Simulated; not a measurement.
# CsCl-type NaI (model structure): properties by level of theory

| level (code) | equilibrium lattice constant a (Å) | enthalpy of formation (eV/atom) |
|---|---|---|
| PBE | 4.062 | -1.124 |
| PBE-D3(BJ) | 3.966 | -1.163 |
| HSE06 | 4.043 | -1.247 |

Caveats: exact exchange on metals is sensitive to the k mesh and can open a false gap (HSE06). The program's density-functional and Hartree–Fock values are scalar-relativistic unless marked +SOC, with PAW data made under PBE.

Static lattice: no zero-point or thermal effects.

A model structure was made by putting elements into a prototype or built by hand; it is no filed structure, need not be a known phase, and can be a saddle point held by its symmetry.

The program is a first-principles code.
